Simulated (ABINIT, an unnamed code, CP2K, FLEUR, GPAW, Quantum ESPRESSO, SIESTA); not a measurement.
**Code comparison for AuBr (I4_1/amd, 8 atoms in the cell)**

Self-consistent single point, at a second geometry (lattice scaled by 0.98). First geometry:

```
AuBr
1.0
   -3.58466     3.58466     4.58394
    3.58466    -3.58466     4.58394
    3.58466     3.58466    -4.58394
Au Br
4 4
Direct
  0.87500   0.62500   0.75000
  0.37500   0.12500   0.25000
  0.87500   0.12500   0.25000
  0.87500   0.12500   0.75000
  0.44733   0.94733   0.50000
  0.69733   0.69733   0.00000
  0.30267   0.30267   0.00000
  0.05267   0.55267   0.50000
```

Shared settings, as the unnamed code writes them: kpoints.mp_grid.grid = 3 3 3; scf.occupations.method = fixed. Potentials and cutoffs stand in the table.

```
code                                                                                                                                      model  ΔF from the first geometry (meV/atom)  pressure (GPa)  largest force (eV/Å)  gap on the mesh (eV)           cutoff
----------------  -----------------------------------------------------------------------------------------------------------------------------  -------------------------------------  --------------  --------------------  --------------------  ---------------
unnamed                                                                                                         PBEsol, PAW files made with PBE                                    2.5            1.94                 0.569                 1.661          default
SIESTA            GGA PBEsol, numerical atomic orbitals TZP, PseudoDojo PBEsol standard norm-conserving potentials (rewritten from UPF to PSML)                                  -17.1            0.28                 1.082                 1.707      grid 400 Ry
CP2K                                                                 PBEsol, GPW, DZVP-MOLOPT-SR-GTH basis, GTH-PBE potentials (GTH_POTENTIALS)                                   37.3            5.52                 1.547                 1.660      grid 500 Ry
GPAW                                                                                      PBEsol, GPAW PAW datasets PBEsol (made by gpaw-setup)                                   16.1            3.36                 0.965                 1.664           600 eV
Quantum ESPRESSO                                                          PBEsol, PseudoDojo standard norm-conserving (PBESOL) pseudopotentials                                    2.0            1.91                 0.560                 1.658            80 Ry
FLEUR                                                                           PBEsol, all-electron FLAPW (FLEUR), scalar-relativistic valence                                    7.0               –                 0.628                 1.676  Kmax 3.8 1/bohr
ABINIT                                                                                       PBEsol, PAW (JTH v2.0 PBE PAW, files made for PBE)                                    8.3            2.57                 0.762                 1.687           707 eV
```

A dash marks a value that a program does not give, or that is left out as unsure.

Gaps are read on the mesh.

On the unnamed code's run: spin-orbit coupling is off.

The spread over the programs that give each value: ΔF from the first geometry within 54.4 meV/atom; pressure within 5.24 GPa; largest force within 0.987 eV/Å; gap on the mesh within 0.049 eV.

SIESTA and CP2K use small atom-centred bases, whose incompleteness enters pressures, forces and empty levels differently from a plane-wave cutoff. FLEUR treats all electrons, but the usual bases taken here (sphere radii, linearisation, local orbitals, empty states) were not tested for convergence, so the values are no reference for the others. The unnamed code's pressure is given at a fixed set of plane waves, as the other plane-wave codes print theirs. In the pressure, SIESTA (by 1.98), CP2K (by 3.26) and GPAW (by 1.10) lie more than 1 GPa from the median of the plane-wave programs.

The starting cell comes from a database of computed structures (which also holds hypothetical and non-ambient phases and stackings), without a prior relaxation at this level. For this run, on top of that: lattice scaled by 0.98.

Keys are those of the unnamed code.
